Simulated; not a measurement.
Abridged output:

```
Relaxation: its limit of steps is 60 (relax.max_steps)
Pseudopotential: Ge, paw, valence charge 14
Crystal: 8 atoms, lattice volume = 163.259 Å³
Basis set: ecut = 420 eV, 3181 PW (Γ), exchange–correlation on 90×90×90 points (8 copies of the dense FFT grid, shifted against one another)
Bands: 68, of which v1, the nominal top of the filled ones, is band 56 counted from 1 (55 counted from 0)
Symmetry: 6 space group operations
k-points: 172 of 1000
Functional: x = pbesol(κ = 0.804, μ = 0.12345679012345678), c = pbesol(β = 0.046)
SCF iter   1: F=—  HF=-34027.070826 eV  |F-HF|=—  |Δ(HF+E_count)|=         —  Δρ=2.37e-3  dr2=8.94e-3  ethr=1.77e-3  ⟨swp⟩=6.0  Hψ=41867  notcnv=0  defer=19
SCF iter   2: F=—  HF=-34027.064403 eV  |F-HF|=—  |Δ(HF+E_count)|=   6.42e-3  Δρ=1.55e-3  dr2=4.02e-3  ethr=7.99e-6  ⟨swp⟩=2.0  Hψ=23219  notcnv=0  defer=169
SCF 1 converged in 8 iterations: F = -34027.063670 eV  dr2 = 4.23e-8
relax step   1: F+E_penalty+E_count = -34027.06367020 eV  Δ(F+E_penalty+E_count) = +0.000e0 eV  max|allowed force component| = 1.076e-3 eV/Å  Δτ_max = 0.0000 Å  P = +0.299 GPa  Ω = 163.259 Å³  (8 SCF iters, dr2 threshold 1.00e-7 eV, accepted)
[... steps on the carried basis left out ...]
relax step   4: F+E_penalty+E_count = -34027.06061296 eV  Δ(F+E_penalty+E_count) = +1.649e-4 eV  max|allowed force component| = 1.048e-3 eV/Å  Δτ_max = 0.0000 Å  P = +0.697 GPa  Ω = 162.275 Å³  stress off target by 5.67e-3 GPa  SCF on the basis re-selected at this cell (its energy is not comparable with the rows above)  (5 SCF iters)
SCF converged after 5 iterations
Free energy (F): -34027.060613 eV
Internal energy: -34027.051225 eV  (E = F + TS)
E sigma→0 (E₀):  -34027.055919 eV
Entropy (-TS):   -0.009388 eV (-1.173 meV/atom)
Fermi energy:    9.759424 eV
--- Forces (eV/Å), atoms counted from 1 ---
  atom   1  Ge    -0.00000000    -0.00000000    -0.00104798
  atom   2  Ge     0.00000000     0.00000000     0.00104798
  atom   3  Ge    -0.00051620    -0.00060126    -0.00016549
  atom   4  Ge     0.00051620     0.00060126     0.00016549
  atom   5  Ge     0.00077881    -0.00014642    -0.00016549
  atom   6  Ge    -0.00077881     0.00014642     0.00016549
  atom   7  Ge    -0.00026260     0.00074767    -0.00016549
  atom   8  Ge     0.00026260    -0.00074767     0.00016549
--- Stress (GPa, compression-positive) ---
        0.694331       0.000000       0.000000
       -0.000000       0.694331       0.000000
        0.000000       0.000000       0.703417
  P = ⅓ Tr σ = 0.6974 GPa (6.974 kbar)
--- Relaxed structure (3 steps of the walk, 3 accepted, 1 SCFs on fresh bases) ---
  cell:  # Å, volume = 162.2745 Å³
    - [4.910193565266581, 2.8349015766798287, 1.9429540745281584]
    - [-4.910193565266581, 2.8349015766798287, 1.9429540745281584]
    - [-2.175089275001794e-19, -5.669803153359657, 1.9429540745281584]
  atoms:
    - { symbol: Ge, position: [0.7167666083334796, 0.7167666083334796, 0.7167666083334796] }
    - { symbol: Ge, position: [0.2832333916665202, 0.2832333916665202, 0.2832333916665202] }
    - { symbol: Ge, position: [0.03197921871639969, 0.7275977160298275, 0.5358601225946205] }
    - { symbol: Ge, position: [0.9680207812836003, 0.2724022839701725, 0.46413987740537943] }
    - { symbol: Ge, position: [0.5358601225946205, 0.03197921871639969, 0.7275977160298275] }
    - { symbol: Ge, position: [0.46413987740537954, 0.9680207812836003, 0.27240228397017247] }
    - { symbol: Ge, position: [0.7275977160298275, 0.5358601225946205, 0.03197921871639964] }
    - { symbol: Ge, position: [0.2724022839701724, 0.46413987740537943, 0.9680207812836004] }
```

What was computed, and what are the main results?

Ge (space group R-3, No. 148), 8 atoms in the cell, with DFT with PBEsol, PAW potentials and a 420 eV plane-wave cutoff, scalar-relativistic without spin-orbit coupling. The last SCF converged to F = -34027.060613 eV, or -4253.3826 eV per atom, at a pressure of 0.70 GPa. The total energy compares only with runs of the same code, potentials and settings.

Each relaxation kept the symmetry of its starting cell; stability was not tested.

Keys are those of the program.
